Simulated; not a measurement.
# SiO2 (C2/c, No. 15)

These are PBE (plane waves, PAW) values and carry that method's errors.

Numerical settings: plane-wave cutoff 520 eV, 10×10×10 k mesh, Fermi–Dirac smearing 0.05 eV, scalar-relativistic PAW data made under PBE.

Cell (relaxed at this level):

```
O2Si
1.0
    6.52326     3.68761     0.52310
    6.52326    -3.68761    -0.52310
    0.00000    -4.53766    -6.65186
Si O
8 16
Direct
  0.06488   0.65998   0.12167
  0.65998   0.06488   0.37833
  0.93512   0.34002   0.87833
  0.34002   0.93512   0.62167
  0.20678   0.61120   0.57043
  0.61120   0.20678   0.92957
  0.79322   0.38880   0.42957
  0.38880   0.79322   0.07043
  0.00000   0.50000   0.00000
  0.50000   0.00000   0.50000
  0.31786   0.31786   0.25000
  0.68214   0.68214   0.75000
  0.74681   0.93809   0.94823
  0.93809   0.74681   0.55177
  0.25319   0.06191   0.05177
  0.06191   0.25319   0.44823
  0.15745   0.59463   0.36581
  0.59463   0.15745   0.13419
  0.84255   0.40537   0.63419
  0.40537   0.84255   0.86581
  0.74472   0.19247   0.47150
  0.19247   0.74472   0.02850
  0.25528   0.80753   0.52850
  0.80753   0.25528   0.97150
```

| Quantity | Value |
|---|---|
| bulk modulus B0 | 86.2 GPa |
| band gap | 1.16 eV (on the SCF k mesh) |
| Γ–Γ gap | 1.70 eV |

Note: the relaxation could not lower the start's symmetry, so the cell can be a saddle point above a distorted one; the volume lies 6 % above that of the published cell; the bulk modulus comes from volumes at which shape and atoms were relaxed.
